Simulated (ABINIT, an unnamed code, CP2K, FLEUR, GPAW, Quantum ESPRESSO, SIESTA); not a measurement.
# Cs2O (R-3m, 3 atoms in the cell) computed with different codes at matched settings

Self-consistent single point.

```
Cs2O
1.0
    2.09897     1.21184     6.69800
   -2.09897     1.21184     6.69800
    0.00000    -2.42368     6.69800
Cs O
2 1
Direct
  0.25788   0.25788   0.25788
  0.74212   0.74212   0.74212
  0.00000   0.00000   0.00000
```

All programs got the same cell, k-point mesh and kind of occupations (some realise fixed ones as a very narrow smearing) (in the unnamed code's words: kpoints.mp_grid.grid = 8 8 8; scf.occupations.method = fixed); potentials, basis and cutoffs are each program's usual ones.

```json
[
 {"code": "unnamed code", "model": "PBEsol, PAW files made with PBE", "pressure (GPa)": "-1.03", "largest force (eV/Å)": "0.214", "gap on the mesh (eV)": "0.935", "k-points": "65", "cutoff": "420 eV"},
 {"code": "GPAW", "model": "PBEsol, GPAW PAW datasets PBEsol (made by gpaw-setup)", "pressure (GPa)": "–", "largest force (eV/Å)": "0.177", "gap on the mesh (eV)": "0.940", "k-points": "65", "cutoff": "950 eV"},
 {"code": "Quantum ESPRESSO", "model": "PBEsol, GBRV 1.5 ultrasoft (PBESOL) pseudopotentials", "pressure (GPa)": "-1.06", "largest force (eV/Å)": "0.234", "gap on the mesh (eV)": "0.935", "k-points": "65", "cutoff": "40 Ry"},
 {"code": "SIESTA", "model": "GGA PBEsol, numerical atomic orbitals DZP, PseudoDojo PBEsol standard norm-conserving potentials (rewritten from UPF to PSML)", "pressure (GPa)": "1.24", "largest force (eV/Å)": "0.268", "gap on the mesh (eV)": "–", "k-points": "296", "cutoff": "grid 400 Ry"},
 {"code": "ABINIT", "model": "PBEsol, norm-conserving pseudopotentials (PseudoDojo nc-sr-04 PBEsol standard)", "pressure (GPa)": "-1.02", "largest force (eV/Å)": "0.223", "gap on the mesh (eV)": "0.937", "k-points": "65", "cutoff": "1143 eV"},
 {"code": "CP2K", "model": "PBEsol, GPW, DZVP-MOLOPT-SR-GTH basis, GTH-PBE potentials (GTH_POTENTIALS)", "pressure (GPa)": "-0.53", "largest force (eV/Å)": "0.122", "gap on the mesh (eV)": "0.794", "k-points": "260", "cutoff": "grid 500 Ry"},
 {"code": "FLEUR", "model": "PBEsol, all-electron FLAPW (FLEUR), scalar-relativistic valence", "pressure (GPa)": "–", "largest force (eV/Å)": "–", "gap on the mesh (eV)": "0.939", "k-points": "65", "cutoff": "Kmax 4.4 1/bohr"}
]
```

A dash marks a value that a program does not give, or that is left out as unsure.

No gap is tabulated for SIESTA: it is not read from that output, or partly filled or unconverged empty levels leave it unsure.

Gaps are read on the mesh.

The spread over the programs that give each value: pressure within 2.30 GPa; largest force within 0.146 eV/Å; gap on the mesh within 0.146 eV.

The starting cell comes from a database of computed structures (which also holds hypothetical and non-ambient phases and stackings), without a prior relaxation at this level.

Question: Why do the programs differ, and what cannot be compared?

Answer: Differences of this kind can come from the potentials, where these differ, and from what each basis and cutoff leave unconverged. The zero of total energies and Fermi levels follows the potentials and each program's conventions, so they are not compared here. SIESTA and CP2K use small atom-centred bases, whose incompleteness enters pressures, forces and empty levels differently from a plane-wave cutoff. FLEUR treats all electrons, but the usual bases taken here (sphere radii, linearisation, local orbitals, empty states) were not tested for convergence, so the values are no reference for the others. The unnamed code's pressure is given at a fixed set of plane waves, as the other plane-wave codes print theirs; with its correction for the finite basis it is -0.95 GPa. The pressure of GPAW is left out: its cutoff lies under the one at which its stress was checked. The pressure of SIESTA (cutoff grid 400 Ry) stands apart; its basis, cutoff or potentials may be behind it, which these runs do not show. The programs reduce the same mesh by symmetry to different extents, which changes the work and not the result.

The unnamed code is a quantum-chemistry and plane-wave program.

Keys are those of the unnamed code.
